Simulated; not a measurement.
By PBEsol, the system below comes out a metal.

```
CELL_PARAMETERS angstrom
      4.36050     0.00000     0.00000
     -2.18025     3.77630     0.00000
      2.18025     1.25877     1.83357
ATOMIC_POSITIONS crystal
  Sb 0.00000 0.00000 0.00000
```

This is simple cubic antimony, with one atom per cell, not the stable rhombohedral (A7) semimetal with two. The cell is strained (lengths along the current scaled by 1.03, ions clamped); by PBEsol it stands under a pressure of -2.9 GPa.

The current flows along the normal of the first two printed cell vectors, the (111) (indices of the unstrained crystal) plane of the conventional cell. No spin-orbit coupling; the value is a mean over 0.1 eV about the Fermi level.

**Question.** Compute, with PBEsol, the ballistic conductance per area.

**Answer.** 1.2 × 10¹⁵ S/m² for both spins.
